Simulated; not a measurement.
# Pressure series in Nb3Ga

Base system: Nb$_{3}$Ga in the A15 (Cr3Si type) structure (space group Pm-3n, No. 223; a = 5.120 Å).

Cell and atoms are relaxed at each pressure.

All numbers come from PBEsol, no spin-orbit coupling.

```csv
P (GPa),V (Å³/atom)
0.30,16.750
0.70,16.713
1.49,16.640
3.00,16.505
5.00,16.335
7.50,16.134
```

A third-order Birch–Murnaghan fit to these points gives V₀ = 16.78 Å³/atom, B₀ = 177 GPa and B₀′ = 4.1. At pressure 7.5 GPa the volume is 96.2 % of V₀.

Load acts through the strain it causes; cell and atoms are relaxed under it. No phonon test of stability was made. No other phases were tried under pressure. All final runs are without spin polarisation.
